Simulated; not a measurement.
# How the smallest direct gap on the k points sampled of Li₃Bi (Fm-3m, No. 225; start mp-23222) moves with the method

No measured value is used here.

```tsv
level (code)	value (eV)
LDA	1.11
PBEsol	1.09
r²SCAN+SOC	1.13
HSE06+SOC	1.08
PBE0	[?]
r²SCAN0	[?]
```

Q: Some entries are withheld; supply them.

A: 
- PBE0, value (eV): 2.24
- r²SCAN0, value (eV): 2.61

Computed values are for a static lattice. Spin–orbit coupling is included only where a level's name says +SOC; with heavier elements it mostly lowers gaps and can invert bands.  Values are at the PBEsol cell. Cutoffs and k meshes differ between the levels. The program's density-functional and Hartree–Fock values are scalar-relativistic unless marked +SOC, with PAW data made under PBE.

A start named mp-… is a Materials Project structure, which can be a computed phase never made.
